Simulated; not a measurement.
Functionals compared on the clean (111) surface of fcc Ni in a 2x2 cell, ferromagnetic, in the program (plane waves, PAW). The structure was relaxed with PBE; the other rows are single points on it. Cutoff 420 eV.

Slab: 16 atoms, 6.0 Å thick at the start (thin: gaps and levels are the slab's own); k 7x7x1, smearing 0.1 eV, dipole-corrected; 8 atoms held, the rest relaxed; symmetry of the start imposed; spin-polarised, no spin-orbit, no U. These notes are the PBE run's.

```csv
functional,work function of the top face (eV),magnetic moment of the cell (μB),rough cost of the single point
PBE,5.08,10.58,–
RPBE,(withheld),10.69,roughly 2.5 core-minutes
```

Fill in the missing entries.


- RPBE, work function of the top face (eV): 4.90

The program is an electronic-structure code.
